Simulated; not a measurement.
A calculation on SiNi₂ (P6₃/mmc, No. 194; start mp-507; another space group than a measured phase of this formula) returned lattice constant a 3.832 Å, lattice parameter c 4.872 Å, equilibrium volume per atom 10.33 Å³/atom.

### Question
Which level of theory produced these numbers?
A) PBE-D3(BJ)
B) LDA
C) PBE
D) PBEsol

### Answer
B, LDA

The others give: PBE 3.912 Å, 4.991 Å, 11.02 Å³/atom; PBEsol 3.869 Å, 4.917 Å, 10.62 Å³/atom; PBE-D3(BJ) 3.871 Å, 4.917 Å, 10.63 Å³/atom.

Unless a cell is named, each level is at its own relaxed cell (LDA 10.33, PBE 11.02, PBE-D3(BJ) 10.63, PBEsol 10.62 Å³/atom).

The crystal itself was run without spin with PBE, PBEsol, PBE-D3(BJ), LDA.

Caveats: the relaxation could not lower the start's symmetry, so the cell can be a saddle point above a distorted one (PBE, PBEsol, PBE-D3(BJ), LDA). The program's density-functional and Hartree–Fock values are scalar-relativistic unless marked +SOC, with PAW data made under PBE.

A start named mp-… is a Materials Project structure, which can be a computed phase never made.
